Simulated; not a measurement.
Worked energetics: Si(100)-2x1:H with two OH

Si(100)-2x1:H with two OH, 5 layers, surface cell 7.7 x 15.3 Å, 2x1x1 k points. Calculation: PBE-D3(BJ) (plane waves to 420 eV, PAW). The slab states were run without spin polarisation. Energies are electronic; tops by NEB or saddle search, between relaxed ends that need not be the lowest states, in a cell of one size; a denser k mesh hardly changes the barrier or the reaction energy. The program's default check of the saddle order raised no doubt, which doesn't prove first order.

Consider this step: the surface fragment of TMG exchanges a second ligand with a neighbouring O-H group, starting from the surface left by an earlier step (TMG exchanges a ligand with a surface O-H group and alkane forms), after CH4 has left.

Total energies of the cell in eV (only differences have meaning):

| state | energy (eV) |
|---|---|
| start | -31321.114 |
| top of the barrier | -31320.126 |
| end | -31321.335 |

### Question
Work out the barrier, the reaction energy, the back barrier, the rate at 373 K and the temperature at which it reaches one per second, for an assumed prefactor of 1e13 per second.

### Answer
Barrier = -31320.126 - (-31321.114) = 0.99 eV. Reaction energy = -31321.335 - (-31321.114) = -0.22 eV. Back barrier = -31320.126 - (-31321.335) = 1.21 eV.
With an assumed prefactor of 1e13 per second, the rate at 373 K (kT = 0.0321 eV) is 1e13 x exp(-0.99 / 0.0321) = about 10^-0.4 per second, and it reaches one per second at T = 0.99 / (8.617e-5 x ln 1e13) = about 380 K. A hydrogen atom moves in this step, so zero-point energy and tunnelling, left out here, usually make it faster, above all at low temperature.

Here TMG is trimethylgallium.
